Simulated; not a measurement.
Base system: P in the black-P type structure (space group Cmce, No. 64; a = 3.3499 Å, b = 9.8982 Å, c = 3.8267 Å; layered, stacked along the Cartesian y axis).

Level of theory: PBEsol-D3(BJ) (plane waves to 420 eV, PAW, no spin-orbit coupling).

Before the change:

- Magnetic state: not spin-polarised
- Space group: Cmce (No. 64)
- Band gap: zero
- Density: 3.24 g/cm³

Now apply this change: full substitution P → Co, then cell and atoms are relaxed.

Tabulated Pauling electronegativity and covalent radius: P 2.19, 1.07 Å; Co 1.88, 1.26 Å.

Task: Predict the new magnetic state, space group, band gap and density.

Result: The magnetic state changes from not spin-polarised to ferromagnetic; the space group becomes Fmmm (No. 69) (base: Cmce (No. 64)); the band gap remains zero; the density increases by 5.853 g/cm³ to 9.10 g/cm³.

Other magnetic orders, which the real material may have, were not ruled out. No phonon test of stability was made. As relaxed here, Co is a hypothetical phase, not in the database extracts checked. The program warned that a D3 coordination switch lies within reach, so dispersion energies are less smooth here.

The program is an electronic-structure code.
